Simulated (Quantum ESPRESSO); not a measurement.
## Quantum ESPRESSO run on Pb3O4 (P4_2/mbc, 28 atoms in the cell): self-consistent single point

Computed with LDA (PZ), GBRV 1.5 ultrasoft (LDA) pseudopotentials (plane waves; Quantum ESPRESSO 7.5).

This input was run:

```fortran
&CONTROL
    calculation = 'scf'
    prefix = 'Pb3O4'
    outdir = './work'
    pseudo_dir = './'
    tprnfor = .true.
    tstress = .true.
/
&SYSTEM
    ibrav = 6
    celldm(1) = 16.80720526
    celldm(3) = 0.7472428010
    nat = 28
    ntyp = 2
    ecutwfc = 40
    ecutrho = 200
    occupations = 'smearing'
    smearing = 'gauss'
    degauss = 0.00147
/
&ELECTRONS
    conv_thr = 1.0d-10
/
ATOMIC_SPECIES
Pb   207.2000  pb_lda_v1.uspp.F.UPF
O     15.9990  o_lda_v1.2.uspp.F.UPF
ATOMIC_POSITIONS {angstrom}
Pb    1.45372267    7.60934208    3.32298500
Pb    7.44026733    1.28464792    3.32298500
Pb    1.28464792    1.45372267    0.00000000
Pb    7.60934208    7.44026733    0.00000000
Pb    5.90071767    5.73164292    3.32298500
Pb    2.99327233    3.16234708    3.32298500
Pb    5.73164292    2.99327233    0.00000000
Pb    3.16234708    5.90071767    0.00000000
Pb    0.00000000    4.44699500    4.98447750
Pb    0.00000000    4.44699500    1.66149250
Pb    4.44699500    0.00000000    1.66149250
Pb    4.44699500    0.00000000    4.98447750
O     7.69205619    3.60855856    3.32298500
O     1.20193381    5.28543144    3.32298500
O     5.28543144    7.69205619    0.00000000
O     3.60855856    1.20193381    0.00000000
O     3.24506119    0.83843644    3.32298500
O     5.64892881    8.05555356    3.32298500
O     0.83843644    5.64892881    0.00000000
O     8.05555356    3.24506119    0.00000000
O     1.52460777    2.92238723    4.98447750
O     7.36938223    5.97160277    1.66149250
O     5.97160277    1.52460777    1.66149250
O     2.92238723    7.36938223    4.98447750
O     7.36938223    5.97160277    4.98447750
O     1.52460777    2.92238723    1.66149250
O     2.92238723    7.36938223    1.66149250
O     5.97160277    1.52460777    4.98447750
K_POINTS {automatic}
2 2 2  0 0 0
```

Log, with long lists cut:

```
     G-vector sticks info
     --------------------
     sticks:   dense  smooth     PW     G-vecs:    dense   smooth      PW
     Sum        4493    3577   1005               169501   121203   17911

     bravais-lattice index     =            6
     lattice parameter (alat)  =      16.8072  a.u.
     unit-cell volume          =    3547.7111 (a.u.)^3
     number of atoms/cell      =           28
     number of atomic types    =            2
     number of electrons       =       264.00
     number of Kohn-Sham states=          158
     kinetic-energy cutoff     =      40.0000  Ry
     charge density cutoff     =     200.0000  Ry
     scf convergence threshold =      1.0E-10
     mixing beta               =       0.7000
     number of iterations used =            8  plain     mixing
     Exchange-correlation= SLA  PZ   NOGX NOGC
                           (   1   1   0   0   0   0   0)

     crystal axes: (cart. coord. in units of alat)
               a(1) = (   1.000000   0.000000   0.000000 )
               a(2) = (   0.000000   1.000000   0.000000 )
               a(3) = (   0.000000   0.000000   0.747243 )

     reciprocal axes: (cart. coord. in units 2 pi/alat)
               b(1) = (  1.000000  0.000000  0.000000 )
               b(2) = (  0.000000  1.000000  0.000000 )
               b(3) = (  0.000000  0.000000  1.338253 )

     ./pb_lda_v1.uspp.F.UPF
     Pseudo is Ultrasoft + core correction, Zval = 14.0
     Using radial grid of  899 points,  6 beta functions with:
     Q(r) pseudized with  6 coefficients,  rinner =    1.000   1.000   1.000
                                                       1.000   1.000

     ./o_lda_v1.2.uspp.F.UPF
     Pseudo is Ultrasoft + core correction, Zval =  6.0
     Using radial grid of  737 points,  5 beta functions with:
     Q(r) pseudized with  8 coefficients,  rinner =    0.900   0.900   0.900
                                                       0.900   0.900

     atomic species   valence    mass     pseudopotential
     Pb               14.00   207.20000     Pb( 1.00)
     O                 6.00    15.99900     O ( 1.00)

     16 Sym. Ops., with inversion, found (12 have fractional translation)

   Cartesian axes

     site n.     atom                  positions (alat units)
         1        Pb     tau(   1) = (   0.1634500   0.8555600   0.3736214  )
         2        Pb     tau(   2) = (   0.8365500   0.1444400   0.3736214  )
         3        Pb     tau(   3) = (   0.1444400   0.1634500   0.0000000  )
         4        Pb     tau(   4) = (   0.8555600   0.8365500   0.0000000  )
         5        Pb     tau(   5) = (   0.6634500   0.6444400   0.3736214  )
         6        Pb     tau(   6) = (   0.3365500   0.3555600   0.3736214  )
   [... 17 lines left out ...]
        24        O      tau(  24) = (   0.3285800   0.8285800   0.5604321  )
        25        O      tau(  25) = (   0.8285800   0.6714200   0.5604321  )
        26        O      tau(  26) = (   0.1714200   0.3285800   0.1868107  )
        27        O      tau(  27) = (   0.3285800   0.8285800   0.1868107  )
        28        O      tau(  28) = (   0.6714200   0.1714200   0.5604321  )

     number of k points=     6  Gaussian smearing, width (Ry)=  0.0015
                       cart. coord. in units 2pi/alat
        k(    1) = (   0.0000000   0.0000000   0.0000000), wk =   0.2500000
        k(    2) = (   0.0000000   0.0000000  -0.6691266), wk =   0.2500000
        k(    3) = (   0.0000000  -0.5000000   0.0000000), wk =   0.5000000
        k(    4) = (   0.0000000  -0.5000000  -0.6691266), wk =   0.5000000
        k(    5) = (  -0.5000000  -0.5000000   0.0000000), wk =   0.2500000
        k(    6) = (  -0.5000000  -0.5000000  -0.6691266), wk =   0.2500000

     Dense  grid:   169501 G-vectors     FFT dimensions: (  80,  80,  60)

     Smooth grid:   121203 G-vectors     FFT dimensions: (  72,  72,  54)

     Initial potential from superposition of free atoms

     starting charge     263.9785, renormalised to     264.0000

     negative rho (up, down):  1.818E-01 0.000E+00

     Self-consistent Calculation

     iteration #  1     ecut=    40.00 Ry     beta= 0.70
     Davidson diagonalization with overlap
     ethr =  1.00E-02,  avg # of iterations =  2.0

     negative rho (up, down):  1.682E-01 0.000E+00

     total energy              =   -2480.32688606 Ry
     estimated scf accuracy    <       8.10099659 Ry

     iteration #  2     ecut=    40.00 Ry     beta= 0.70
     Davidson diagonalization with overlap
     ethr =  3.07E-03,  avg # of iterations =  3.8

     negative rho (up, down):  1.821E-01 0.000E+00

     total energy              =   -2479.76746696 Ry
     estimated scf accuracy    <      26.13448261 Ry

     iteration #  3     ecut=    40.00 Ry     beta= 0.70
     Davidson diagonalization with overlap
     ethr =  3.07E-03,  avg # of iterations =  3.0

     negative rho (up, down):  1.824E-01 0.000E+00

     total energy              =   -2484.64151985 Ry
     estimated scf accuracy    <       0.48813703 Ry

   [... 10 blocks of this kind left out ...]

     iteration # 14     ecut=    40.00 Ry     beta= 0.70
     Davidson diagonalization with overlap
     ethr =  1.69E-12,  avg # of iterations =  8.3

     negative rho (up, down):  1.822E-01 0.000E+00

     total energy              =   -2484.70475012 Ry
     estimated scf accuracy    <          4.9E-10 Ry

     iteration # 15     ecut=    40.00 Ry     beta= 0.70
     Davidson diagonalization with overlap
     ethr =  1.87E-13,  avg # of iterations =  7.7

     negative rho (up, down):  1.822E-01 0.000E+00

     End of self-consistent calculation

          k = 0.0000 0.0000 0.0000 ( 15141 PWs)   bands (ev):

   -10.9624 -10.9280 -10.9280 -10.8845 -10.7948 -10.7875 -10.7806 -10.7616
   -10.2106 -10.2106 -10.0925 -10.0925 -10.0369  -9.9203  -9.8810  -9.8810
    -8.6731  -8.6571  -8.6275  -8.6275  -8.5420  -8.5420  -8.5066  -8.5051
   [... 17 lines left out ...]

          k = 0.0000 0.0000-0.6691 ( 15114 PWs)   bands (ev):

   -10.7836 -10.7836 -10.7834 -10.7834 -10.5740 -10.5740 -10.5379 -10.5379
   -10.5044 -10.5044 -10.4485 -10.4485 -10.1538 -10.1538 -10.1402 -10.1402
    -8.5293  -8.5293  -8.5291  -8.5291  -8.5219  -8.5219  -8.5158  -8.5158
   [... 17 lines left out ...]

   [... 4 blocks of this kind left out ...]

     the Fermi energy is     7.8305 ev

!    total energy              =   -2484.70475012 Ry
     estimated scf accuracy    <          2.3E-11 Ry
     smearing contrib. (-TS)   =      -0.00000000 Ry
     internal energy E=F+TS    =   -2484.70475012 Ry

     The total energy is F=E-TS. E is the sum of the following terms:
     one-electron contribution =    -825.94164692 Ry
     hartree contribution      =     598.12513237 Ry
     xc contribution           =    -872.29832066 Ry
     ewald contribution        =   -1384.58991489 Ry

     convergence has been achieved in  15 iterations

     negative rho (up, down):  1.822E-01 0.000E+00

     Forces acting on atoms (cartesian axes, Ry/au):

     atom    1 type  1   force =     0.01441179   -0.00725451    0.00000000
     atom    2 type  1   force =    -0.01441179    0.00725451    0.00000000
     atom    3 type  1   force =     0.00725451    0.01441179   -0.00000000
     atom    4 type  1   force =    -0.00725451   -0.01441179   -0.00000000
     atom    5 type  1   force =     0.01441179    0.00725451    0.00000000
     atom    6 type  1   force =    -0.01441179   -0.00725451    0.00000000
   [... 17 lines left out ...]
     atom   24 type  2   force =     0.00094455    0.00094455    0.00000000
     atom   25 type  2   force =     0.00094455   -0.00094455    0.00000000
     atom   26 type  2   force =    -0.00094455    0.00094455    0.00000000
     atom   27 type  2   force =     0.00094455    0.00094455    0.00000000
     atom   28 type  2   force =    -0.00094455   -0.00094455    0.00000000

     Total force =     0.047538     Total SCF correction =     0.000004

     negative rho (up, down):  1.822E-01 0.000E+00
          total   stress  (Ry/bohr**3)                   (kbar)     P=      -37.02
  -0.00025858   0.00000000   0.00000000          -38.04        0.00        0.00
   0.00000000  -0.00025858   0.00000000            0.00      -38.04        0.00
   0.00000000   0.00000000  -0.00023787            0.00        0.00      -34.99

   JOB DONE.
```

The run converged in 15 iterations.

The starting cell comes from a database of computed structures (which also holds hypothetical and non-ambient phases and stackings), without a prior relaxation at this level. With a pressure of about -4 GPa the cell is away from its equilibrium volume at this level.

Cost on one core of a shared machine: roughly 8 min.
